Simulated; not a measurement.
Si on the 1x1 (111) surface of fcc Au (the real clean face reconstructs), one in a 2x2 cell, started at the site 'hollow Au-Au-Au over Au at depth 4.8 Å'

Level of theory: PBE (plane waves to 420 eV, PAW).

Model: 17-atom slab, 7.2 Å thick at the start under the adsorbate (thin: gaps and levels are the slab's own), 6x6x1 mesh, Fermi-Dirac 0.1 eV, dipole correction, 8 atoms held, the rest relaxed; symmetry of the start imposed; spin-polarised, no spin-orbit, no U, no dispersion correction. The starting moment vanished. At the end it is bonded to 3 Au. In PBE it is, or lies within 0.03 eV of, the lowest of the starts that converged.

```json
{
  "adsorption_energy_against_bulk_silicon_per_atom": "40 kJ/mol",
  "work_function_of_the_top_face": "4.90 eV",
  "change_of_the_work_function": "-0.23 eV",
  "change_of_the_step_from_the_bottom_to_the_top_vacuum_level_against_the_clean_slab": "-0.34 eV",
  "energy_released_by_relaxation": "0.17 eV",
  "height of the binding atom over the mean of the host atoms within 0.3 Å of the top one": "1.656 Å",
  "magnetic_moment_of_the_cell": "0.00 μB",
  "nearest_host_atoms_of_the_binding_atom": "Au at 2.41 Å, Au at 2.41 Å, Au at 2.41 Å",
  "largest_move_of_a_host_atom": "0.09 Å",
  "cost": "very roughly 18 core-minutes"
}
```

A negative adsorption energy means that the adsorbate is more stable on the surface than in its reference, here bulk silicon and not a free atom.
